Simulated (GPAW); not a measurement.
GPAW run on ZnCu2SnS4 (I-4, 8 atoms in the cell): self-consistent single point.

Level of theory: PBE, GPAW PAW datasets PBE (gpaw-data 1.0.1) (plane waves; GPAW).

The change in words: lattice scaled by 0.98. Reference geometry:
```
ZnCu2SnS4
1.0
   -2.71380     2.71380     5.42853
    2.71380    -2.71380     5.42853
    2.71380     2.71380    -5.42853
Zn Cu Sn S
1 2 1 4
Direct
  0.75000   0.25000   0.50000
  0.00000   0.00000   0.00000
  0.25000   0.75000   0.50000
  0.50000   0.50000   0.00000
  0.36432   0.37124   0.47758
  0.62876   0.10634   0.99308
  0.89366   0.88674   0.52242
  0.11326   0.63568   0.00692
```

Reference input (self-consistent single point, DFT PBE, plane waves, GPAW PAW datasets PBE (gpaw-data 1.0.1)): mode = pw; ecut = 800 eV; xc = PBE; kpts = 4 4 4; mesh shift (steps) = 0 0 0; occupations.name = fermi-dirac; occupations.width = 0.1 eV; nbands = -6; convergence.forces = 0.001 eV/Å; convergence.bands = -4; symmetry.symmorphic = false; symmetry.tolerance = 0.0005. This run's input differs from it in these lines:

```diff
@@ -5,5 +5,5 @@
 atoms = Atoms(['Zn', 'Cu', 'Cu', 'Sn', 'S', 'S', 'S', 'S'],
-              cell=[[-2.713801, 2.713801, 5.428526],
-                    [2.713801, -2.713801, 5.428526],
-                    [2.713801, 2.713801, -5.428526]],
+              cell=[[-2.659525, 2.659525, 5.319955],
+                    [2.659525, -2.659525, 5.319955],
+                    [2.659525, 2.659525, -5.319955]],
               scaled_positions=[[0.750000, 0.250000, 0.500000],
```

Output (repeated stretches shortened):

```
     iter     time        total  log10-change:
                         energy   eigst   dens  force
iter:   1 --:--:--   -34.266412   +0.69
iter:   2 --:--:--   -34.017703   -0.21  -1.25
iter:   3 --:--:--   -32.933406   -0.89  -1.26
iter:   4 --:--:--   -32.619733   -1.32  -1.36
iter:   5 --:--:--   -32.638863   -1.28  -1.50
iter:   6 --:--:--   -33.749434   -0.99  -1.77
iter:   7 --:--:--   -32.856617   -0.49  -1.69
iter:   8 --:--:--   -32.512496   -1.93  -2.11
iter:   9 --:--:--   -32.502934   -2.17  -2.48
iter:  10 --:--:--   -32.493504c  -3.33  -2.52
iter:  11 --:--:--   -32.492901c  -3.03  -2.67
iter:  12 --:--:--   -32.491638c  -3.52  -3.02
iter:  13 --:--:--   -32.491182c  -4.49  -3.12
iter:  14 --:--:--   -32.491244c  -4.85  -3.23
iter:  15 --:--:--   -32.491311c  -4.85  -3.38
iter:  16 --:--:--   -32.491426c  -4.38  -3.39
iter:  17 --:--:--   -32.491197c  -4.88  -3.73
iter:  18 --:--:--   -32.491204c  -6.03  -3.98
iter:  19 --:--:--   -32.491226c  -5.81  -4.01c
iter:  20 --:--:--   -32.491204c  -6.01  -4.19c
iter:  21 --:--:--   -32.491216c  -6.57  -4.42c
iter:  22 --:--:--   -32.491209c  -6.86  -4.46c
iter:  23 --:--:--   -32.491211c  -7.81c -4.84c
iter:  24 --:--:--   -32.491212c  -8.05c -4.88c -3.19c
Converged after 24 iterations.

Dipole moment: (-0.771854, 0.771854, 0.000000) |e|*Ang

Energy contributions relative to reference atoms: (reference = -350345.403232)

Kinetic:        +38.676668
Potential:      -36.105940
External:        +0.000000
XC:             -35.514732
Entropy (-ST):   -0.005909
Local:           +0.455747
SIC:             +0.000000
--------------------------
Free energy:    -32.494167
Extrapolated:   -32.491212

Showing only first 2 kpts
 Kpt  Band  Eigenvalues  Occupancy
  0    34      6.10087    1.92783
  0    35      6.16452    1.86785
  0    36      6.54830    0.46680
  0    37      8.04810    0.00000

  1    34      5.49618    1.99982
  1    35      5.94169    1.98487
  1    36      7.55120    0.00003
  1    37      9.03996    0.00000

Fermi level: 6.42938

Gap: 0.384 eV
Transition (v -> c):
   [... lines left out ...]
  2 Cu    0.00000    0.00000    0.00000
  3 Sn    0.00000    0.00000    0.00000
  4 S    -0.13633   -0.12959    0.14634
  5 S    -0.12959    0.13633   -0.14634
  6 S     0.13633    0.12959    0.14634
  7 S     0.12959   -0.13633   -0.14634

Stress tensor:
    -0.045966     0.000000     0.000000
     0.000000    -0.045966    -0.000000
     0.000000    -0.000000    -0.045901
Stress (GPa, Voigt): [-7.3645 -7.3645 -7.3541 -0.      0.      0.    ]
```

The run converged in 24 iterations. GPAW prints stress with tension positive. Against the reference run the free energy goes up by 34.1 meV/atom, the pressure goes from 1.88 to 7.36 GPa, and the largest force goes from 0.086 to 0.238 eV/Å. GPAW prints a gap of 0.38 eV here and none for the reference, but this doesn't show a metal turning into a semiconductor. At Γ the reference's bands 35 and 36 are also apart (5.454 and 5.618 eV); with the smearing of 0.1 eV its Fermi level (5.644 eV) ends up above both, so no gap is reported. Here too the smearing partly fills band 36 at Γ.

The starting cell comes from a database of computed structures (which also holds hypothetical and non-ambient phases and stackings), without a prior relaxation at this level. Its lattice was rescaled by a random factor within 2.5 % of one. For this run, on top of that: lattice scaled by 0.98. With a pressure of about 7 GPa the cell is away from its equilibrium volume at this level.

Cost on one core of a shared machine: roughly 5 min.
